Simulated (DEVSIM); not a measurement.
Structure: Co/Ta2O5/SiO2/p-Si capacitor, at 300 K.

```csv
layer (left to right),material,thickness (nm),Na (cm⁻³)
1,Ta2O5,11.0,-
2,SiO2,1.40,-
3,Si,2300,6e16
```

Metal gate on the left, work function 5 eV. Fixed charge at the semiconductor interface 2e10 cm⁻² (in units of +e); interface traps 2.2e10 cm⁻² eV⁻¹, uniform in energy, neutral level at 0.7 of the gap above the valence band.

The device is made up for the run: typed textbook-type constants, with dimensions and the other settings drawn at random. Values at 300 K.

```
parameter      Ta2O5  SiO2       Si
-------------  -----  ----  -------
gap (eV)         4.4     9    1.124
affinity (eV)    3.3   0.9     4.05
permittivity      24   3.9     11.7
Nc (cm⁻³)          -     -  2.86e19
Nv (cm⁻³)          -     -   3.1e19
```

DEVSIM, 1D Poisson equation in equilibrium, Boltzmann statistics, complete ionisation; no quantum confinement or tunnelling. Metal contacts follow the ideal Schottky-Mott rule: no Fermi-level pinning, no interface dipoles.

Q: Tabulate band edges, carrier densities and field at 0.6 V on the gate.

A: Energies count from the Fermi level of the right contact; mesh points crowd at the junctions.

```csv
x (μm),Ec (eV),Ev (eV),n (cm⁻³),p (cm⁻³),field (V/cm)
0.000,1.100,-3.300,< 1e2,< 1e2,45000
0.001401,1.106,-3.294,< 1e2,< 1e2,45000
0.004127,1.119,-3.281,< 1e2,< 1e2,45000
0.007921,1.136,-3.264,< 1e2,< 1e2,45000
0.01059,1.148,-3.252,< 1e2,< 1e2,45000
0.01151,3.564,-5.436,< 1e2,< 1e2,280000
0.01219,3.583,-5.417,< 1e2,< 1e2,280000
0.01414,0.455,-0.669,6.5e11,1.8e8,95000
0.01800,0.491,-0.633,1.6e11,7.2e8,91000
0.02647,0.565,-0.559,9.3e9,1.2e10,83000
0.04676,0.714,-0.410,2.9e7,4.0e12,64000
0.1198,0.950,-0.174,3100,3.7e16,7000
0.2645,0.962,-0.162,1900,6.0e16,≈ 0
0.6017,0.962,-0.162,1900,6.0e16,≈ 0
1.572,0.962,-0.162,1900,6.0e16,≈ 0
1.996,0.962,-0.162,1900,6.0e16,≈ 0
2.177,0.962,-0.162,1900,6.0e16,≈ 0
2.255,0.962,-0.162,1900,6.0e16,≈ 0
2.294,0.962,-0.162,1900,6.0e16,≈ 0
2.305,0.962,-0.162,1900,6.0e16,≈ 0
2.310,0.962,-0.162,1900,6.0e16,≈ 0
2.312,0.962,-0.162,1900,6.0e16,≈ 0
```
